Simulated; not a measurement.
## One base run on ZnCu2SnS4 (P1, 8 atoms in the cell) and variants with one or two settings moved

```
ZnCu2SnS4
1.0
   -2.70514     2.70514     5.41121
    2.70514    -2.70514     5.41121
    2.70514     2.70514    -5.41121
Zn Cu Sn S
1 2 1 4
Direct
  0.75878   0.26270   0.51967
  0.99884   0.99033   0.99955
  0.25798   0.75227   0.51058
  0.49350   0.50523   0.99903
  0.36896   0.36656   0.47940
  0.62777   0.09404   0.97770
  0.87801   0.89580   0.51544
  0.11616   0.63308   0.99863
```

Base run A: PBEsol, PAW files made with PBE run with an electronic-structure code, self-consistent single point.

Its settings: basis.ecutwfc = 420 eV; kpoints.mp_grid.grid = 4 4 5; hamiltonian.xc = pbesol; hamiltonian.pseudopotentials = {kind: paw} (an earlier, softer set of the program's PAW files); scf.occupations.method = cold; scf.occupations.width = 0.136 eV (as set; the program can narrow it where it finds a gap, and run A's results match those of the runs narrowed to 0.0301 eV).

The starting cell comes from a database of computed structures (which also holds hypothetical and non-ambient phases and stackings), without a prior relaxation at this level. Its atoms were displaced at random from the sites of space group no. 82. Spin polarisation is off. In the base run, forces exceed 1 eV/Å. The program's pressure includes its estimate of the finite-basis (Pulay) stress.

ΔF is the free energy per atom less that of run A. A dash stands where there is no value to compare (another energy zero or no entropy term, no result, no spin, no clean gap, or a mesh too coarse for one). 

Runs:
- B: kpoints.mp_grid.grid: 4 4 5 → 2 2 2
- C: parallel starting moments (0 0.25 0.25 0 0 0 0 0 μB); magnetization.spin_polarized: default → true; width narrowed by the program to 0.0301 eV
- D: kpoints.mp_grid.shift: default → 0.5 0.5 0.5; width narrowed by the program to 0.1150 eV
- E: scf.mixing.preconditioner: default (the program chose Resta) → kerker_dos; width narrowed by the program to 0.0301 eV
- F: scf.mixing.algorithm: default (the program chose MSR1) → anderson; width narrowed by the program to 0.0301 eV
- G: scf.eigensolver.kind: default (the program chose band_cg) → davidson; width narrowed by the program to 0.0301 eV

| run | ΔF (meV/atom) | pressure (GPa) | largest force (eV/Å) | gap on the mesh (eV) | k-points |
|---|---|---|---|---|---|
| A | 0.00 | -0.66 | 1.121 | 0.213 | 42 |
| B | 24.4 | -0.60 | 1.110 | – | 8 |
| C | 0.00 | -0.66 | 1.121 | 0.213 | 42 |
| D | -0.80 | -0.65 | 1.122 | 0.840 | 40 |
| E | 0.00 | -0.66 | 1.121 | 0.213 | 42 |
| F | 0.00 | -0.66 | 1.121 | 0.213 | 42 |
| G | 0.00 | -0.66 | 1.121 | 0.213 | 42 |

Run D against A: The free energy is nearly the same (within 1 meV/atom), the pressure hardly changes (-0.66 to -0.65 GPa), the largest force moves little (1.121 to 1.122 eV/Å) and the gap on the mesh goes from 0.213 to 0.840 eV. The shifted mesh leaves out Γ, which run A's mesh holds, so the wider gap comes from the sampling and not from a change in the bands.

Run C against A: The free energy is nearly the same (within 1 meV/atom), the pressure stays at -0.66 GPa, the largest force stays at 1.121 eV/Å and the gap on the mesh stays at 0.213 eV.

Run B against A: The free energy rises by 24.4 meV/atom, the pressure hardly changes (-0.66 to -0.60 GPa) and the largest force goes from 1.121 to 1.110 eV/Å.

Keys are those of the program.
